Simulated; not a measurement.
## Al2O3 (C2/m, No. 12, 10 atoms in the cell; start mp-7048; a measured phase of this formula has another space group)

The numbers are results of HSE06 (plane waves, PAW), not measurements.

Numerical settings: plane-wave cutoff 460 eV, 8×8×4 k mesh (along the axes of the cell as run), Fermi–Dirac smearing 0.01 eV, scalar-relativistic PAW data made under PBE.

Cell (relaxed with PBEsol):

Al2O3 is modelled in the monoclinic space group C2/m (No. 12), Pearson symbol mS20. Cell: a = 11.811 Å, b = 2.919 Å, c = 5.635 Å, α = γ = 90.00°, β = 104.07°. Al1 on 4i has 4 O at 1.761–1.803 Å (tetrahedral). Al2 on 4i has 6 O at 1.871–2.000 Å (octahedral). O1 on 4i is surrounded by 1 Al at 1.761 Å and 2 Al at 1.878 Å. O2 on 4i has 2 Al at 1.761 Å and 1 Al at 1.871 Å (trigonal planar). O3 on 4i is coordinated by 1 Al at 1.803 Å and 3 Al at 1.941–2.000 Å. (Neighbours: up to the widest gap in distance over summed covalent radii, below 1.35, at either atom; cation-cation and far metal-metal contacts left out.)
(The calculation used a cell of 10 atoms; values per cell refer to that cell.)

band gap: 6.49 eV (on the SCF k mesh) (indirect)
smallest direct gap on the k points sampled: 6.80 eV

Note: cell and atoms aren't relaxed at this level (largest force component 0.13 eV/Å, pressure -2.3 GPa).

The computed numbers hold no vibrational or temperature effects.

The result took around 9 core-minutes (rough).

A start named mp-… is a Materials Project structure, which need not be a measured phase.
